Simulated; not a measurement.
Take ZnSe in the rock salt structure (space group Fm-3m, No. 225; a hypothetical phase, not in the database extracts checked; relaxed with 0.1 eV smearing) as the base.

```
CELL_PARAMETERS angstrom
      0.00000     2.63555     2.63555
      2.63555     0.00000     2.63555
      2.63555     2.63555     0.00000
ATOMIC_POSITIONS crystal
  Zn 0.00000 0.00000 0.00000
  Se 0.50000 0.50000 0.50000
```

Cartesian axes are those of the cell as printed.

Level of theory: PBEsol, no spin-orbit coupling.

Strains are applied to the cell and any free atomic positions relax; under stress the whole cell relaxes.

One change was made to it. Results:

The shortest interatomic distance decreases by 0.069 Å (2.636 Å → 2.567 Å); the energy goes up by 6.0 meV/atom.

Which of these changes matches the shifts?
A) uniaxial stress, 5 GPa tension along x
B) uniaxial strain ε_zz = −2.61 %
C) isotropic strain −5.56 %
D) strain tensor (xx, yy, zz, yz, xz, xy) = (+0.31, −1.82, +2.70, −0.17, −0.32, −1.04) %

B, uniaxial strain ε_zz = −2.61 %. For comparison, the shortest interatomic distance in the other runs: isotropic strain −5.56 % gives 2.489 Å; strain tensor (xx, yy, zz, yz, xz, xy) = (+0.31, −1.82, +2.70, −0.17, −0.32, −1.04) % gives 2.588 Å; uniaxial stress, 5 GPa tension along x gives 2.590 Å.

Beyond what the load breaks, stability against distortions was not tested. The base started in Pnma and relaxed to Fm-3m at this level. All final runs are without spin polarisation.
